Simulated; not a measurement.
Cell and atoms of amorphous Si24O18C12N12H6:

```xyz
72
Lattice="9.5131 -0.2126 0.1176 -0.2126 10.3045 0.7370 0.1176 0.7370 9.6979" Properties=species:S:1:pos:R:3 pbc="T T T"
Si     7.0498     8.1068     3.7413
Si     0.7712     3.8025     0.5268
Si     2.8366     8.1967     6.5230
Si     2.5582     0.8080     1.9589
Si     9.0815     0.4624     3.0699
Si     3.2990     2.9801     2.3334
Si     0.3539     6.9500     7.2694
Si     3.7097     8.4324     3.6007
Si     1.5184     6.5307     4.4257
Si     8.4813     2.0726     9.7355
Si     8.5286     3.1300     7.2758
Si     5.7776     7.1646     1.7951
Si     3.2446     4.0626     5.2103
Si     0.9015     2.5708     4.7554
Si     5.6632     3.9795     1.9072
Si     2.6016     5.2931     8.0048
Si     8.3845     3.4210     2.8294
Si     5.7501     2.8283     5.9130
Si     6.5485     1.0809     8.3113
Si     7.5968     5.1308     9.8215
Si     3.9939     0.8828     4.4614
Si     5.7877     8.1303     9.0376
Si     3.1655     5.7706     2.3729
Si     8.9889     6.5733     1.7237
O      5.4423     1.6565     4.6955
O      3.2342     4.8951     9.5622
O      8.3726     1.8218     2.3904
O      5.5544     1.8985     7.3165
O      2.9517     0.8136     8.6846
O      7.8315     9.5670     3.5793
O      1.0694     5.9470     8.4499
O      0.6246     6.2219     5.7931
O      1.2984     8.3131     7.2129
O      0.0579     3.7398     3.8360
O      5.9379     9.8425     9.3560
O      6.8080     3.8112     3.1256
O      3.1593     7.4514     2.2794
O      4.2268     7.4268     8.8094
O      4.9217     5.5619     2.1827
O      0.9903     0.3827     2.1528
O      8.1377     1.4780     7.6961
O      6.7968     1.7194     9.8128
C      2.6953     0.1683     0.1118
C      2.7541     2.4469     4.1939
C      8.0269     7.0297     7.7235
C      3.9300     9.7017     6.3808
C      2.5013     4.4330     1.1896
C      6.1460     8.5249     7.1392
C      7.3298     6.7769     8.8845
C      0.9492     3.2050     6.5840
C      5.1493     9.2077     6.6402
C      7.5909     7.4866     5.3571
C      7.2628     7.7386     6.6494
C      3.7328     6.8182     7.5569
N      2.6314     7.8171     4.8394
N      3.4515    10.2169     3.6513
N      2.1743     4.1481     6.6882
N      8.1980     3.8098     8.8647
N      9.5435     0.8621     4.6764
N      0.5236     6.9957     3.0862
N      7.4239     3.3807     5.9922
N      7.4052     7.0079     2.4219
N      5.3730     8.1350     3.2671
N      2.6360     5.2562     3.9685
N      4.8040     4.1700     5.7098
N      8.8228     4.4697     1.4594
H      4.5648     6.4086     6.9598
H      7.5082     4.2634     5.4882
H      0.8575     7.9436     2.8722
H      8.4352     6.8212     5.2047
H      8.9538     0.5538     5.4505
H      1.2037     2.2978     7.1697
```

Computed with PBE, scalar-relativistic without spin-orbit coupling (plane waves to 420 eV, PAW).

The cell was made by melting and quenching with the CHGNet potential and then relaxed with DFT. O and N atoms were pushed apart under 1.9 Å during the dynamics, to hinder bonds among them. The hot cell started wider than the set density and was brought back towards it in steps. It is the lowest in DFT energy of 2 quenches. It is a model cell: composition and starting density were chosen by hand, and all elements were melted together. No dispersion term was used. Its density started from a set value of 2.25 and ended at 2.25 g/cm³. The quench (nominally 710 K/ps over its main leg) was far faster than any real one, so the model tends to hold more defects than a real film. A cell of this size samples the disorder only roughly. The volume was held where the preparation left it and the shape relaxed, at a PBE pressure of -3.5 GPa (tension). Stress components on the final sampling reach 3.5 GPa. On a 2×2×2 Γ-centred mesh force components of up to 0.14 eV/Å stay, since the relaxation ran on the zone centre alone.

Neighbours within Si-Si 2.60 Å, Si-O 1.98 Å, Si-C 2.19 Å, Si-N 2.28 Å, Si-H 1.70 Å, O-O 1.58 Å, O-C 1.68 Å, O-N 1.64 Å, O-H 1.16 Å, C-C 1.78 Å, C-N 1.76 Å, C-H 1.32 Å, N-N 1.70 Å, N-H 1.28 Å, H-H 0.90 Å count as bonded. Two cations that share two anions don't count as bonded, nor two that share one unless they lie closer than Si-Si 2.38 Å, Si-C 2.00 Å, C-C 1.63 Å.

Task: Give the coordination numbers, mean bond lengths and angles.

Result: 
```
Property                                                         Result
-----------------------  ----------------------------------------------
Mean coordination of Si  3.75 (2 with 2, 3 with 3, 18 with 4, 1 with 5)
Mean coordination of O             2.00 (1 with 1, 16 with 2, 1 with 3)
Mean coordination of C              3.17 (2 with 2, 6 with 3, 4 with 4)
Mean coordination of N             3.00 (1 with 2, 10 with 3, 1 with 4)
Mean coordination of H                                  1.00 (6 with 1)
Mean Si-O bond                     1.694 Å (spread 0.053 Å, 33 counted)
Mean Si-N bond                     1.784 Å (spread 0.090 Å, 32 counted)
Mean Si-C bond                     1.950 Å (spread 0.058 Å, 19 counted)
Mean C-C bond                       1.388 Å (spread 0.065 Å, 6 counted)
Bond angle at Si                              mean 108.6°, spread 11.6°
Bond angle at O                               mean 128.2°, spread 14.4°
Bond angle at C                               mean 115.7°, spread 16.0°
Bond angle at N                               mean 117.4°, spread 15.4°
```

Task: List the pairs of like atoms that count as bonded by the rules above.

Result: Si4-Si6 (2.33 Å), Si12-Si22 (2.47 Å), Si15-Si20 (2.58 Å), C45-C53 (1.50 Å), C45-C49 (1.38 Å), C46-C51 (1.34 Å), C48-C51 (1.31 Å), C48-C53 (1.45 Å), C52-C53 (1.36 Å).
